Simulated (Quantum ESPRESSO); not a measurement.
# A self-consistent single point of LiMnN₂ (I-42d, 8 atoms in the cell) with Quantum ESPRESSO

Level of theory: PBEsol, PseudoDojo standard norm-conserving (PBESOL) pseudopotentials (plane waves; Quantum ESPRESSO).

The input file:

```fortran
&control
  calculation = 'scf',
  outdir = './tmp/',
  pseudo_dir = './',
  verbosity = 'high',
  tprnfor = .true.,
  tstress = .true.,
/
&system
  ibrav = 7,
  celldm(1) = 8.6197589503,
  celldm(3) = 1.839820405228,
  nat = 8,
  ntyp = 3,
  ecutwfc = 100,
  occupations = 'smearing',
  smearing = 'gauss',
  degauss = 0.0147,
  nspin = 2,
  starting_magnetization(2) = 0.267,
/
&electrons
  conv_thr = 1e-10,
  mixing_beta = 0.5,
/
ATOMIC_SPECIES
Li     6.9400  Li.upf
Mn    54.9380  Mn.upf
N     14.0070  N.upf
ATOMIC_POSITIONS crystal
Li   -0.5000000000    0.7500000000    0.2500000000
Li    0.0000000000    0.5000000000    0.5000000000
Mn   -0.5000000000    0.2500000000    0.7500000000
Mn    0.0000000000    0.0000000000    0.0000000000
N    -0.0684800000    0.9434800000    0.3750000000
N    -0.4315200000    0.1250000000    0.0565200000
N    -0.9315200000    0.3065200000    0.8750000000
N    -0.5684800000    0.6250000000    0.6934800000
K_POINTS automatic
5 5 5  0 0 0
```

Output, abridged:

```
     G-vector sticks info
     --------------------
     sticks:   dense  smooth     PW     G-vecs:    dense   smooth      PW
     Sum        2479    2479    697                79579    79579   11831

     bravais-lattice index     =            7
     lattice parameter (alat)  =       8.6198  a.u.
     unit-cell volume          =     589.1567 (a.u.)^3
     number of atoms/cell      =            8
     number of atomic types    =            3
     number of electrons       =        56.00
     number of Kohn-Sham states=           34
     kinetic-energy cutoff     =     100.0000  Ry
     charge density cutoff     =     400.0000  Ry
     scf convergence threshold =      1.0E-10
     mixing beta               =       0.5000
     number of iterations used =            8  plain     mixing
     Exchange-correlation= PBESOL
                           (   1   4  10   8   0   0   0)

     crystal axes: (cart. coord. in units of alat)
               a(1) = (   0.500000  -0.500000   0.919910 )
               a(2) = (   0.500000   0.500000   0.919910 )
               a(3) = (  -0.500000  -0.500000   0.919910 )

     reciprocal axes: (cart. coord. in units 2 pi/alat)
               b(1) = (  1.000000 -1.000000  0.000000 )
               b(2) = (  0.000000  1.000000  0.543531 )
               b(3) = ( -1.000000  0.000000  0.543531 )

     ./Li.upf
     Pseudo is Norm-conserving, Zval =  3.0
     Using radial grid of 1944 points,  4 beta functions with:

     ./Mn.upf
     Pseudo is Norm-conserving + core correction, Zval = 15.0
     Using radial grid of 1448 points,  6 beta functions with:

     ./N.upf
     Pseudo is Norm-conserving + core correction, Zval =  5.0
     Using radial grid of 1058 points,  4 beta functions with:

     atomic species   valence    mass     pseudopotential
     Li                3.00     6.94000     Li( 1.00)
     Mn               15.00    54.93800     Mn( 1.00)
   [... lines left out ...]

   Crystallographic axes

     site n.     atom                  positions (cryst. coord.)
         1        Li     tau(   1) = ( -0.5000000  0.7500000  0.2500000  )
         2        Li     tau(   2) = (  0.0000000  0.5000000  0.5000000  )
         3        Mn     tau(   3) = ( -0.5000000  0.2500000  0.7500000  )
         4        Mn     tau(   4) = (  0.0000000  0.0000000  0.0000000  )
         5        N      tau(   5) = ( -0.0684800  0.9434800  0.3750000  )
         6        N      tau(   6) = ( -0.4315200  0.1250000  0.0565200  )
         7        N      tau(   7) = ( -0.9315200  0.3065200  0.8750000  )
         8        N      tau(   8) = ( -0.5684800  0.6250000  0.6934800  )

     number of k points=    18  Gaussian smearing, width (Ry)=  0.0147
                       cart. coord. in units 2pi/alat
        k(    1) = (   0.0000000   0.0000000   0.0000000), wk =   0.0080000
        k(    2) = (  -0.2000000   0.0000000   0.1087063), wk =   0.0640000
        k(    3) = (  -0.4000000   0.0000000   0.2174125), wk =   0.0640000
   [... 15 lines left out ...]

     Dense  grid:    79579 G-vectors     FFT dimensions: (  64,  64,  64)

     Initial potential from superposition of free atoms

     starting charge      55.9895, renormalised to      56.0000
     Self-consistent Calculation

     iteration #  1     ecut=   100.00 Ry     beta= 0.50
     Davidson diagonalization with overlap

---- Real-time Memory Report at c_bands before calling an iterative solver
           296 MiB given to the printing process from OS
           273 MiB allocation reported by mallinfo(arena+hblkhd)
------------------
     ethr =  1.00E-02,  avg # of iterations =  2.2

     total energy              =    -544.95837892 Ry
     estimated scf accuracy    <       3.60330302 Ry

     total magnetization       =     4.00 Bohr mag/cell
     absolute magnetization    =     4.81 Bohr mag/cell

     iteration #  2     ecut=   100.00 Ry     beta= 0.50
     Davidson diagonalization with overlap

---- Real-time Memory Report at c_bands before calling an iterative solver
           358 MiB given to the printing process from OS
           335 MiB allocation reported by mallinfo(arena+hblkhd)
------------------
     ethr =  6.43E-03,  avg # of iterations =  5.0

     total energy              =    -544.03507127 Ry
   [... lines left out ...]
     estimated scf accuracy    <          7.6E-10 Ry

     total magnetization       =     1.59 Bohr mag/cell
     absolute magnetization    =     1.79 Bohr mag/cell

     iteration # 19     ecut=   100.00 Ry     beta= 0.50
     Davidson diagonalization with overlap

---- Real-time Memory Report at c_bands before calling an iterative solver
           396 MiB given to the printing process from OS
           374 MiB allocation reported by mallinfo(arena+hblkhd)
------------------
     ethr =  1.36E-12,  avg # of iterations =  3.6

     Magnetic moment per site  (integrated on atomic sphere of radius R)
     atom   1 (R=0.192)  charge=  2.1801  magn=  0.0033
     atom   2 (R=0.192)  charge=  2.1801  magn=  0.0033
     atom   3 (R=0.159)  charge= 11.3372  magn=  0.6566
     atom   4 (R=0.159)  charge= 11.3372  magn=  0.6566
     atom   5 (R=0.159)  charge=  3.6251  magn= -0.0106
     atom   6 (R=0.159)  charge=  3.6251  magn= -0.0106
     atom   7 (R=0.159)  charge=  3.6251  magn= -0.0106
     atom   8 (R=0.159)  charge=  3.6251  magn= -0.0106
     End of self-consistent calculation

 ------ SPIN UP ------------

          k = 0.0000 0.0000 0.0000 (  9933 PWs)   bands (ev):

   -72.6983 -72.6914 -41.6522 -41.6438 -41.6438 -41.6157 -41.6157 -41.6021
   -36.6921 -36.6789  -7.6049  -6.0224  -6.0224  -5.9392   2.1379   2.3926
     2.5184   2.5184   2.6226   3.2698   3.4299   4.1389   4.1389   4.4532
     5.7208   5.7208   6.2208   7.0533   7.3756   7.3756   7.5864   8.4904
     9.1104  11.4846

     occupation numbers
     1.0000   1.0000   1.0000   1.0000   1.0000   1.0000   1.0000   1.0000
     1.0000   1.0000   1.0000   1.0000   1.0000   1.0000   1.0000   1.0000
     1.0000   1.0000   1.0000   1.0000   1.0000   1.0000   1.0000   1.0000
     1.0000   1.0000   1.0000   1.0000   0.9859   0.9859   0.7595   0.0000
     0.0000   0.0000

          k =-0.2000 0.0000 0.1087 (  9934 PWs)   bands (ev):

   -72.6979 -72.6919 -41.6516 -41.6443 -41.6434 -41.6159 -41.6152 -41.6032
   -36.6912 -36.6798  -7.4668  -6.1188  -6.0542  -5.9612   2.1575   2.3044
     2.4156   2.5374   2.6134   3.1220   3.4041   3.8807   4.2315   4.6124
     5.3231   5.8298   6.6340   6.9442   7.1481   7.6560   8.3137   8.5980
     9.2109  11.0047

     occupation numbers
     1.0000   1.0000   1.0000   1.0000   1.0000   1.0000   1.0000   1.0000
     1.0000   1.0000   1.0000   1.0000   1.0000   1.0000   1.0000   1.0000
     1.0000   1.0000   1.0000   1.0000   1.0000   1.0000   1.0000   1.0000
     1.0000   1.0000   1.0000   1.0000   0.9999   0.5843   0.0000   0.0000
     0.0000   0.0000

   [... 16 blocks of this kind left out ...]

 ------ SPIN DOWN ----------

          k = 0.0000 0.0000 0.0000 (  9933 PWs)   bands (ev):

   -71.8973 -71.8901 -40.9758 -40.9233 -40.7271 -40.7271 -40.6972 -40.6972
   -36.6881 -36.6749  -7.5911  -5.9931  -5.9931  -5.9210   2.3232   2.7298
     2.8343   2.8343   2.9428   3.4693   3.5100   4.2455   4.2455   4.6568
     5.7578   5.7578   6.8963   7.6216   7.9162   7.9162   8.4218   9.2187
     9.6075  11.8432

     occupation numbers
     1.0000   1.0000   1.0000   1.0000   1.0000   1.0000   1.0000   1.0000
   [... lines left out ...]
     the Fermi energy is     7.6861 ev
!    total energy              =    -546.69887884 Ry
   [... lines left out ...]
     hartree contribution      =     193.84470314 Ry
     xc contribution           =    -102.63402072 Ry
     ewald contribution        =    -285.48592453 Ry

     total magnetization       =     1.59 Bohr mag/cell
     absolute magnetization    =     1.79 Bohr mag/cell

     convergence has been achieved in  19 iterations

     Forces acting on atoms (cartesian axes, Ry/au):

     atom    1 type  1   force =    -0.00000000    0.00000000    0.00000000
     atom    2 type  1   force =     0.00000000   -0.00000000    0.00000000
     atom    3 type  2   force =     0.00000000    0.00000000    0.00000000
     atom    4 type  2   force =     0.00000000   -0.00000000   -0.00000000
     atom    5 type  3   force =     0.00000000    0.01389897    0.00000000
     atom    6 type  3   force =     0.01389897   -0.00000000    0.00000000
     atom    7 type  3   force =     0.00000000   -0.01389897   -0.00000000
     atom    8 type  3   force =    -0.01389897    0.00000000    0.00000000

     Total force =     0.027798     Total SCF correction =     0.000001

          total   stress  (Ry/bohr**3)                   (kbar)     P=      -56.16
  -0.00036898   0.00000000   0.00000000          -54.28        0.00        0.00
   0.00000000  -0.00036898  -0.00000000            0.00      -54.28       -0.00
   0.00000000   0.00000000  -0.00040743            0.00        0.00      -59.93

   JOB DONE.
```

The run converged in 19 iterations.

The starting cell comes from a database of computed structures (which also holds hypothetical and non-ambient phases and stackings), without a prior relaxation at this level. The moments shrank to a small part of their start, a low-spin state that need not be the lowest. With a pressure of about -6 GPa the cell is away from its equilibrium volume at this level.

Cost on one core of a shared machine: roughly 4 min.
